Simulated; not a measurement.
```
CELL_PARAMETERS angstrom
      2.85772     0.00000     0.00000
     -1.42886     2.47486     0.00000
      0.00000     0.00000    18.70863
ATOMIC_POSITIONS crystal
  Al 0.00000 0.00000 0.00076
  Al 0.33333 0.66667 0.12618
  Al 0.66667 0.33333 0.25049
  Al 0.00000 0.00000 0.37522
  Al 0.33333 0.66667 0.49978
  Al 0.66667 0.33333 0.62451
  Al 0.00000 0.00000 0.74882
  Al 0.33333 0.66667 0.87424
```

All values below come from PBE (plane waves to 420 eV, PAW). Spin–orbit coupling is left out. Its k-point mesh 27×27×6, Fermi–Dirac width 0.1 eV.

Q: This stack holds a planar fault. Which, and at what energy?

A: 1 × intrinsic fault in 3C of Al, layers hcccccch; about 115 mJ/m² each.
